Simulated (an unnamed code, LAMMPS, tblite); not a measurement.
## How well does each level of theory give the lattice parameter a of antifluorite Li₂O?

Reference value: 4.573 Å (measured, low temperature, a(T) extrapolated to 0 K; zero-point expansion not removed; as tabulated in Shukla et al. (1998), arXiv:cond-mat/9803380).

```json
[
 {"level (code)": "ionic model bush1994 (shell model, LAMMPS)", "value (Å)": "4.619", "difference (%)": "+1.01"},
 {"level (code)": "GFN2-xTB (tblite)", "value (Å)": "4.940", "difference (%)": "+8.03"},
 {"level (code)": "LDA (unnamed code)", "value (Å)": "4.493", "difference (%)": "-1.75"},
 {"level (code)": "PBE (unnamed code)", "value (Å)": "4.626", "difference (%)": "+1.16"},
 {"level (code)": "PBE-D3(BJ) (unnamed code)", "value (Å)": "4.524", "difference (%)": "-1.07"},
 {"level (code)": "r²SCAN (unnamed code)", "value (Å)": "4.573", "difference (%)": "0.00"},
 {"level (code)": "HSE06 (unnamed code)", "value (Å)": "4.567", "difference (%)": "-0.13"}
]
```

Leaving aside ionic model bush1994 (such potentials are often fitted to it): Once the reference is moved by up to 0.67 % (a margin picked here for doubts on the reference and the settings, and for temperature and zero-point motion) and values within 0.10 % count as equal, the nearest can be r²SCAN (0.00 %), HSE06 (-0.13 %), PBE-D3(BJ) (-1.07 %) or PBE (+1.16 %). Among them GFN2-xTB (+8.03 %) misses by most.

The measured value isn't corrected to a static lattice, so vibrations enter the comparison. A static lattice is as a rule a little smaller than the measured one.  GFN2-xTB: the method was fitted mainly to molecules. GFN2-xTB: the gap of the solid is closed in this run. GFN2-xTB: the run uses a supercell at the zone centre in place of a k mesh. Cutoffs and k meshes differ between the levels. The unnamed code's density-functional and Hartree–Fock values are scalar-relativistic unless marked +SOC, with PAW data made under PBE.

Empirical potentials (ionic model bush1994) are fitted to chosen data: where that held the value shown, agreement is built in, and what lay outside the fit can be far off.

Differences are worked out from the printed values.

The unnamed code is a program for electronic structure.
